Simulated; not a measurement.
Starting structure for Si on the 1x1 (101) surface of tetragonal HfO2 (a metastable polymorph) (cut with top plane O), one in a 2x1 cell, started at the site 'hollow Hf'.

Host crystal: tetragonal HfO2, with a band gap (PBE, scalar-relativistic without spin-orbit coupling).

```
CELL_PARAMETERS angstrom
      7.20873     0.00000     0.00000
      0.00000     6.37980     0.00000
      0.00000     0.00000    27.00000
ATOMIC_POSITIONS crystal
  O  0.25000 0.49823 0.35994
  O  0.75000 0.49823 0.35994
  O  0.00000 0.06249 0.36635
  O  0.50000 0.06249 0.36635
  Hf 0.00000 0.67743 0.39515
  Hf 0.50000 0.67743 0.39515
  Hf 0.25000 0.20103 0.38953
  Hf 0.75000 0.20103 0.38953
  O  0.25000 0.82681 0.41413
  O  0.75000 0.82681 0.41413
  O  0.00000 0.39012 0.42622
  O  0.50000 0.39012 0.42622
  O  0.25000 0.16626 0.46739
  O  0.75000 0.16626 0.46739
  O  0.00000 0.72762 0.47620
  O  0.50000 0.72762 0.47620
  Hf 0.00000 0.35300 0.50309
  Hf 0.50000 0.35300 0.50309
  Hf 0.25000 0.87026 0.49690
  Hf 0.75000 0.87026 0.49690
  O  0.25000 0.49563 0.52380
  O  0.75000 0.49563 0.52380
  O  0.00000 0.05699 0.53261
  O  0.50000 0.05699 0.53261
  O  0.25000 0.83313 0.57378
  O  0.75000 0.83313 0.57378
  O  0.00000 0.39644 0.58587
  O  0.50000 0.39644 0.58587
  Hf 0.00000 0.02223 0.61047
  Hf 0.50000 0.02223 0.61047
  Hf 0.25000 0.54583 0.60485
  Hf 0.75000 0.54583 0.60485
  O  0.25000 0.16076 0.63365
  O  0.75000 0.16076 0.63365
  O  0.00000 0.72503 0.64006
  O  0.50000 0.72503 0.64006
  Si 0.12500 0.94290 0.71191
```

The numbers are results of PBE (plane waves to 420 eV, PAW), not measurements.

Model: 37-atom slab, 7.6 Å thick at the start under the adsorbate (thin: gaps and levels are the slab's own), 3x3x1 mesh, Fermi-Dirac 0.01 eV, dipole correction, 16 atoms held, the rest relaxed; no symmetry held; spin-polarised, no spin-orbit, no U, no dispersion correction. Held atoms (counted from 1): 1, 2, 3, 4, 5, 6, 7, 8, 9, 10, 11, 12, 13, 14, 15, 16.

Which atoms move most when this structure relaxes, how far, and what energy is gained?

the energy falls by 2.29 eV; the adsorbate broke or entered a bond of the host. The run ends with a moment of 2.0 μB a cell. At the end it is bonded to 2 Hf + O. In PBE it is, or lies within 0.03 eV of, the lowest of the starts that converged. Moves over a fifth of the largest (Å, atoms counted from 1):

```
atom     Δx     Δy     Δz
----  -----  -----  -----
Si37  -0.90  -1.89  -0.64
O35    0.00   1.10   0.87
```

Path of the relaxation:

```csv
step,E − E_final (eV),largest force component (eV/Å)
1,2.292,0.749
5,1.102,0.587
10,0.367,0.651
14,0.262,0.206
19,0.212,0.399
24,0.163,0.136
29,0.012,0.238
33,0.000,0.019
```
